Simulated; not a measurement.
**A computed series for CsPbCl3: response to strain**

Start from CsPbCl3 in the cubic perovskite structure (space group Pm-3m, No. 221; a = 5.6188 Å). Axes: x, y, z lie along the cube axes.

Strains are applied to the cell and any free atomic positions relax; under biaxial strain the out-of-plane vector relaxes too; under stress the whole cell relaxes.

Level of theory: PBEsol (PAW, without spin-orbit coupling), earlier PAW set.

Notes on the quantities. energy relative to the base: free energy F.

```csv
variant,energy relative to the base,band gap,hole mass
base,0 meV/atom,1.84 eV,0.18 mₑ (at R)
"biaxial strain −4.69 %, plane normal [001], relaxed out of plane",+38 meV/atom,1.05 eV,"0.15 mₑ out of plane, 0.12 mₑ in plane (at R)"
"biaxial strain −4.77 %, plane normal [110], relaxed out of plane",+23 meV/atom,1.24 eV,–
"biaxial strain −0.53 %, plane normal [111], relaxed out of plane",+0.1 meV/atom,1.81 eV,0.17 mₑ (at R)
uniaxial strain ε_zz = +1.05 %,(withheld),1.84 eV,(withheld)
"uniaxial stress, 3 GPa tension along z",+34 meV/atom,1.65 eV,"0.33 mₑ along z, 0.17 mₑ across (at R)"
```

Complete the table.


- uniaxial strain ε_zz = +1.05 %, energy relative to the base: +0.7 meV/atom
- uniaxial strain ε_zz = +1.05 %, hole mass: 0.19 mₑ along z, 0.18 mₑ across (at R)

Spin-orbit coupling, missing from the scalar runs, can matter with Pb. Masses are band curvatures over ±0.01 Å⁻¹ around the edge. Stability under load was not tested beyond the relaxation. Many cubic perovskites are stable only at high temperature; tilts and polar distortions were not tested. This is not the structure that CsPbCl3 has at room temperature and ambient pressure.
